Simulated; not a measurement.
We look at the energy of the reaction as written. Reaction: 1/3 cell B + 1/3 cell C → cell A. Negative: the products are lower in energy.

Cell A: a slab of TiAl (P4/mmm) cut along (101), 9 atoms, rectangular cell of 2.82 × 4.96 Å (14.0 Å²), symmetry Pm, 8.2 Å thick under 16 Å of vacuum, in-plane vectors held at the crystal's; planes from bottom to top: TiAl × 4 | F; added, foreign or displaced atoms, above the top plane: F bound to 1 Al at 2.00 Å and 2 Ti at 2.15 Å; spin state with PBE: run without spin, k-point mesh 16×9×1.
```
CELL_PARAMETERS angstrom
      2.82370     0.00000     0.00000
      0.00000     4.95814     0.00000
      0.00000     0.00000    23.81639
ATOMIC_POSITIONS crystal
  Ti 0.50000 0.19421 0.33814
  Al 0.00000 0.69044 0.33152
  Ti 0.50000 0.87309 0.43178
  Al 0.00000 0.37476 0.43188
  Ti 0.50000 0.55422 0.53014
  Al 0.00000 0.05305 0.52910
  Ti 0.50000 0.21906 0.62537
  Al 0.00000 0.74309 0.62524
  F  0.00000 0.42805 0.67761
```

Cell B: a slab of TiAl (P4/mmm) cut along (101), 17 atoms, rectangular cell of 2.82 × 9.92 Å (28.0 Å²), symmetry Pm, 8.3 Å thick under 16 Å of vacuum, in-plane vectors held at the crystal's; planes from bottom to top: Ti2Al2 × 4 | F; added, foreign or displaced atoms, above the top plane: F bound to 1 Al at 2.03 Å and 2 Ti at 2.13 Å; spin state with PBE: run without spin, k-point mesh 16×5×1.
```
CELL_PARAMETERS angstrom
      2.82370     0.00000     0.00000
      0.00000     9.91628     0.00000
      0.00000     0.00000    23.81639
ATOMIC_POSITIONS crystal
  Ti 0.50000 0.59590 0.33680
  Al 0.00000 0.34491 0.33207
  Ti 0.50000 0.43775 0.43190
  Al 0.00000 0.18881 0.43397
  Ti 0.50000 0.27764 0.53282
  Al 0.00000 0.02666 0.53220
  Ti 0.50000 0.11315 0.62818
  Al 0.00000 0.86593 0.62719
  Ti 0.50000 0.09807 0.33982
  Al 0.00000 0.84647 0.33205
  Ti 0.50000 0.93873 0.43349
  Al 0.00000 0.68821 0.43030
  Ti 0.50000 0.77681 0.52695
  Al 0.00000 0.52707 0.52794
  Ti 0.50000 0.61624 0.62126
  Al 0.00000 0.37643 0.62958
  F  0.00000 0.21295 0.68095
```

Cell C: a slab of TiAl (P4/mmm) cut along (101), 10 atoms, rectangular cell of 2.82 × 4.96 Å (14.0 Å²), symmetry Pm, 8.2 Å thick under 16 Å of vacuum, in-plane vectors held at the crystal's; planes from bottom to top: TiAl × 4 | F2, its two faces unlike (dipole correction applied); added, foreign or displaced atoms, above the top plane: F bound to 1 Al at 1.97 Å and 2 Ti at 2.14 Å; F bound to 2 Al at 2.01 Å and 1 Ti at 2.19 Å; spin state with PBE: run without spin, k-point mesh 16×9×1.
```yaml
crystal:
  lattice:
    - [2.82370, 0.00000, 0.00000]
    - [0.00000, 4.95814, 0.00000]
    - [0.00000, 0.00000, 23.81639]
  atoms:
    - { symbol: Ti, position: [0.50000, 0.19182, 0.33687] }
    - { symbol: Al, position: [0.00000, 0.69021, 0.33112] }
    - { symbol: Ti, position: [0.50000, 0.87854, 0.43199] }
    - { symbol: Al, position: [0.00000, 0.37757, 0.43021] }
    - { symbol: Ti, position: [0.50000, 0.55671, 0.52894] }
    - { symbol: Al, position: [0.00000, 0.05573, 0.52893] }
    - { symbol: Ti, position: [0.50000, 0.23843, 0.62033] }
    - { symbol: Al, position: [0.00000, 0.73177, 0.62472] }
    - { symbol: F, position: [0.00000, 0.42078, 0.67632] }
    - { symbol: F, position: [0.50000, 0.88484, 0.67545] }
```

All numbers come from an electronic-structure code, plane waves with PAW, the program's default PAW set, cutoff 420 eV, 500 eV for r2SCAN. The structures are at rest with PBE, within the held lattices; other levels are single points on them. Neutral cells; Fermi-Dirac smearing of at most 0.10 eV in the solids, energies taken to zero width. The lattices are those relaxed with PBE, so at other levels the solids can be strained, which adds to the spread. A dispersion term (D3(BJ), or D4 for r2SCAN) was computed beside these levels and is taken off wherever the name lacks it. Nuclei at rest; no vibrational terms. No structure search was made; lower ones may exist. Values are for these cell sizes. The cells' k-point meshes differ in density, so the last digit is unsettled. Cell A has symmetry Pm and got no random move, so less symmetric positions, which may lie lower, weren't tried. Cell B has symmetry Pm and got no random move, so less symmetric positions, which may lie lower, weren't tried. Cell C has symmetry Pm and got no random move, so less symmetric positions, which may lie lower, weren't tried.

Question: Give the value at the level r2SCAN.

Answer: -0.21 eV, for 1/3 cell B + 1/3 cell C → cell A.

Question: What do the other levels give, and how wide is the spread?

Answer: 
```json
[
 {"Level": "PBE", "value (eV)": "-0.20", "less r2SCAN": "0.01"}
]
```

The levels span only 0.01 eV, too little to tell them apart.
